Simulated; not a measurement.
Structure of liquid or glassy (it is in mid-quench) silicon nitride (Si$_{36}$N$_{48}$) (periodic cell): The frame is taken from the quench, at a set temperature of 2392 K (mean kinetic temperature of the ramp that ends there 2490 K), run with the CHGNet potential and a short-range wall. N atoms were pushed apart under 1.9 Å during the dynamics, to hinder bonds among them. The volume is set by the preparation, not predicted. It is a model cell: composition and starting density were chosen by hand, and all elements were melted together. Levels lie close to the Fermi energy in this frame, and no moments were tried. The stretch lasted under a few ps.

```
N4Si3
1.0
   10.09397     0.00000     0.00000
    0.00000    10.09397     0.00000
    0.00000     0.00000    10.09397
Si N
36 48
Cartesian
  9.77583   8.06469   7.07778
  1.70443   8.30637   8.84078
  8.98685   5.63882   7.78315
  7.92823   4.80390   1.26126
  3.22255   9.58791   3.75071
  3.90864   4.63542   1.30573
  5.01855   2.02447   0.32765
  0.49217   1.09184   3.90137
  7.02312   9.50986   7.14185
  6.38561   4.53582   9.35541
  4.34000   7.57787   1.53988
  5.64921  10.03456   2.43931
  2.28929   4.35667   3.46286
  1.97792   5.39402   7.09290
  1.86558   0.13049   6.04182
  4.75093   4.46474   5.05879
  7.22679   1.50386   8.96825
  3.99464   3.89096   7.96132
  9.29961   7.42216   0.37363
  3.57136   6.74478   8.87362
  7.43130   3.48401   6.70917
 10.04015   4.07636   4.95682
  9.28637   0.81568   6.73578
  4.43757   7.37432   5.95018
  0.77038   5.33839   1.27311
  1.44743   8.27486   1.52847
  4.72738   9.26007   9.55862
  2.65631   1.14469   8.51179
  4.59730   2.35981   3.57053
  7.37802   3.78052   3.49026
  5.57266   6.47564   3.10859
  0.08993   0.66044   0.44230
  5.05719   9.72341   6.11894
  0.37625   2.82583   8.09722
  7.26310   1.03553   4.29631
  8.49319   1.53596   1.43409
  3.58526   0.58817   6.57107
  6.38530   0.09980   8.70549
  1.80781   5.93352   4.13112
  1.01675   5.60083   5.19297
  6.45277   0.34188   5.66856
  5.65605   8.34562   7.12821
  2.17501   4.66894   1.90925
  4.30541   0.77881   3.26453
  7.19583   0.69692   2.52163
  0.85014   9.16786   0.15237
  4.03441   8.93479   5.16607
  9.42969   4.59002   0.72985
  0.68665   2.91857   4.06656
  0.26079   4.47018   7.87797
  9.93809   0.59479   2.17648
  2.22794   6.97993  10.07210
  0.74073   1.40641   7.06482
  2.36721   3.80265   7.26385
  4.52228   2.80236   1.78963
  4.18254   5.12592   9.40885
  5.67688   8.10192   2.60296
  8.62186   1.01264  10.00754
  4.72393   7.50231   9.85755
  8.86266   6.66272   6.50039
  5.92491   4.66444   3.68240
  6.52140   2.78284   9.73628
  4.88948   6.31889   4.76922
  3.04201   9.60355   9.04698
  3.16087   6.56673   6.98525
  3.02921   8.24183   2.47938
  8.59416   9.44495   7.49574
  8.35223   3.74398   5.10027
  3.57923   2.46983   9.13123
  9.60875   6.96978   8.80619
  0.17364   6.95504   1.68652
  4.41743   6.05867   1.91604
  8.41655   2.20297   7.77997
  6.93153   5.79365   0.42900
  7.50116   4.65621   8.08401
  6.40651   2.52457   4.16660
  5.55439   3.70284   6.63047
  1.35720   8.90639   7.11129
  1.61123   9.98499   4.43787
  3.56047   3.58523   4.34694
  1.22079   1.79956   9.48890
  9.06180   1.15411   5.01025
  8.04055   3.23033   1.94781
  4.96181   0.23338   0.79244
```

Computed with PBE, scalar-relativistic without spin-orbit coupling (plane waves to 420 eV, PAW). Sampling: the zone centre alone; Fermi-Dirac width 0.1 eV; no spin polarisation. One k-point is coarse where levels lie close to the Fermi energy, as here: forces can move by some tenths of an eV/Å on a denser mesh.

Question: What static pressure (without the ions' kinetic part) does the frame have on this sampling and cutoff?

Answer: -2.94 GPa

Question: List the forces that the calculation returns.

Answer: 
| atom | Fx | Fy | Fz |
|---|---|---|---|
| Si1 | -2.17 | -2.05 | 1.71 |
| Si2 | 0.10 | 2.98 | 1.24 |
| Si3 | 0.24 | -0.53 | 1.93 |
| Si4 | 0.85 | -0.08 | 0.98 |
| Si5 | 0.75 | -2.32 | 0.44 |
| Si6 | -0.62 | -3.05 | -2.29 |
| Si7 | -3.25 | -0.42 | -0.54 |
| Si8 | -4.28 | 2.59 | -1.38 |
| Si9 | -3.29 | -1.60 | 2.04 |
| Si10 | 0.91 | 2.28 | 0.78 |
| Si11 | -0.40 | 4.04 | -2.97 |
| Si12 | 0.73 | -1.68 | -3.16 |
| Si13 | -2.48 | -0.43 | 5.35 |
| Si14 | -5.31 | -1.84 | -2.66 |
| Si15 | 3.72 | 1.39 | 6.60 |
| Si16 | 5.91 | 3.07 | 1.59 |
| Si17 | 4.11 | -0.59 | -0.44 |
| Si18 | -0.68 | -3.45 | 1.32 |
| Si19 | -2.28 | 0.92 | -2.10 |
| Si20 | 0.26 | -2.35 | 1.91 |
| Si21 | -0.83 | 1.44 | 0.10 |
| Si22 | -0.73 | 1.22 | 1.64 |
| Si23 | -1.82 | 1.49 | -0.20 |
| Si24 | -0.14 | 1.61 | 0.33 |
| Si25 | -2.70 | 0.78 | -1.19 |
| Si26 | 1.28 | -3.19 | -0.79 |
| Si27 | 0.66 | 1.06 | -1.98 |
| Si28 | 0.69 | 0.20 | -0.10 |
| Si29 | 3.07 | 3.03 | -1.95 |
| Si30 | -1.01 | -0.70 | 1.73 |
| Si31 | 0.93 | -3.93 | 4.36 |
| Si32 | 6.26 | -0.99 | -3.87 |
| Si33 | -5.23 | 2.54 | 2.28 |
| Si34 | 1.71 | -2.17 | 1.50 |
| Si35 | 2.10 | 0.99 | 0.73 |
| Si36 | -4.73 | 1.94 | 7.75 |
| N37 | -3.51 | 1.90 | 1.75 |
| N38 | -1.76 | -0.98 | -1.87 |
| N39 | 0.13 | -2.37 | 0.29 |
| N40 | -0.45 | -0.98 | 2.09 |
| N41 | 2.82 | -0.52 | 0.43 |
| N42 | -1.38 | -0.21 | -2.10 |
| N43 | 1.85 | -1.04 | -5.30 |
| N44 | -0.81 | -3.83 | 1.31 |
| N45 | -0.24 | -1.42 | 1.27 |
| N46 | -1.86 | -0.22 | 0.27 |
| N47 | -1.80 | -4.52 | -4.00 |
| N48 | 6.52 | 1.87 | -1.04 |
| N49 | 3.07 | -0.46 | -1.95 |
| N50 | -2.00 | 2.66 | -1.39 |
| N51 | 0.44 | 2.45 | 0.58 |
| N52 | -0.86 | 0.30 | -2.26 |
| N53 | 1.80 | -1.23 | -2.54 |
| N54 | 4.08 | -0.12 | 0.14 |
| N55 | -0.80 | 3.80 | -0.37 |
| N56 | 1.02 | -3.07 | -1.24 |
| N57 | -0.36 | 2.66 | -1.17 |
| N58 | -0.74 | -0.41 | -0.33 |
| N59 | 1.83 | 5.32 | 0.90 |
| N60 | 1.01 | 2.49 | -2.37 |
| N61 | 1.77 | 2.75 | -2.32 |
| N62 | -3.27 | 0.98 | 0.97 |
| N63 | -1.36 | -0.61 | 1.37 |
| N64 | 1.42 | -0.96 | 0.29 |
| N65 | 3.33 | 1.95 | 2.69 |
| N66 | -3.13 | 3.40 | -0.18 |
| N67 | 5.12 | -0.31 | -2.10 |
| N68 | -0.22 | 1.42 | 1.15 |
| N69 | 5.09 | 0.07 | 0.63 |
| N70 | 1.33 | 1.79 | 0.46 |
| N71 | 3.04 | 0.87 | 1.76 |
| N72 | 0.66 | -3.78 | 2.00 |
| N73 | -0.72 | -0.74 | -3.06 |
| N74 | -1.65 | -1.73 | -1.10 |
| N75 | 1.57 | 1.08 | -1.59 |
| N76 | -2.67 | -2.69 | 0.48 |
| N77 | -2.34 | 0.76 | -0.72 |
| N78 | -3.35 | -2.75 | 0.61 |
| N79 | 0.01 | 0.83 | -3.30 |
| N80 | -1.19 | -2.23 | -1.62 |
| N81 | -2.84 | -0.52 | 0.04 |
| N82 | -0.81 | -2.51 | -1.42 |
| N83 | -1.31 | -2.28 | 2.19 |
| N84 | 1.19 | 0.96 | 0.99 |
(forces in eV/Å)
